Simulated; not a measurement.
Base system: a 10-atom supercell of LiTaO3 (space group R3c, No. 161) at its relaxed geometry.

```
CELL_PARAMETERS angstrom
      5.19098     0.00000     0.00000
     -2.59549     4.49552     0.00000
      0.00000    -2.99701     4.63811
ATOMIC_POSITIONS crystal
  Li 0.70591 0.41181 0.11772
  Li 0.20591 0.41181 0.61772
  Ta 0.98792 0.97584 0.96376
  Ta 0.48792 0.97584 0.46376
  O  0.62570 0.49470 0.75589
  O  0.86899 0.13018 0.75589
  O  0.26119 0.88689 0.75589
  O  0.76119 0.13018 0.25589
  O  0.36899 0.49470 0.25589
  O  0.12570 0.88689 0.25589
```

The values are results of PBE, PAW, 420 eV (spin-orbit coupling left out), earlier PAW set, not measurements.

For the base:

- Pressure: 0.0 GPa

Now apply this change: a neutral Ta on a Li site (antisite), atoms relaxed at fixed cell, starting from a slightly rattled geometry.

What happens to the pressure?

The pressure goes from zero to 9.0 GPa.

Other magnetic orders, which the real material may have, were not ruled out. In so small a cell the defect repeats every few ångströms: this is an ordered compound, not a dilute defect. Seeded moments were not kept for Ta on a Li site (antisite). The defect cell is spin-polarised and ends with 0.0 μB.
